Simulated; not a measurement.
A structure of SnO2-1T on SnO2-1T off equilibrium:

```
CELL_PARAMETERS angstrom
      3.21538     0.00000     0.00000
     -1.60769     2.78460     0.00000
      0.00000     0.00000    25.95600
ATOMIC_POSITIONS crystal
  O  0.66667 0.33333 0.34674
  Sn 0.00000 0.00000 0.39351
  O  0.33333 0.66667 0.44028
  O  0.33333 0.66667 0.55971
  Sn 0.00000 0.00000 0.60648
  O  0.66667 0.33333 0.65324
```

Computed with PBE+D3(BJ) (plane waves to 420 eV, PAW). No spin–orbit coupling. Its k-point mesh 12×12×1, Fermi–Dirac width 0.01 eV. A dipole correction is on.

Problem. What forces act on the atoms (eV/Å, in the order given)?

Solution. 
| atom | Fx | Fy | Fz |
|---|---|---|---|
| O1 | 0.000 | 0.000 | 2.328 |
| Sn2 | 0.000 | 0.000 | 0.019 |
| O3 | 0.000 | 0.000 | -2.336 |
| O4 | 0.000 | 0.000 | 2.336 |
| Sn5 | 0.000 | 0.000 | -0.019 |
| O6 | 0.000 | 0.000 | -2.328 |
